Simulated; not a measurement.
For antifluorite K₂Te, LDA (plane waves, PAW) gives:

| Property | Value |
|---|---|
| lattice constant a | 7.929 Å |
| cohesive energy | 2.81 eV/atom |

What does PBE-D3(BJ) (plane waves, PAW) give for the same quantities?


- lattice constant a: 8.081 Å (increases by 1.9 %)
- cohesive energy: 2.63 eV/atom (falls by 0.18 eV/atom)

Changes are worked out from the printed values.

Unless a cell is named, each level is at its own relaxed cell (LDA 41.54, PBE-D3(BJ) 43.98 Å³/atom).

Levels without +SOC leave out spin–orbit coupling, which shifts energies and cells of such heavy elements.

Caveats: the relaxation could not lower the start's symmetry, so the cell can be a saddle point above a distorted one (LDA, PBE-D3(BJ)). The program's density-functional and Hartree–Fock values are scalar-relativistic unless marked +SOC, with PAW data made under PBE.
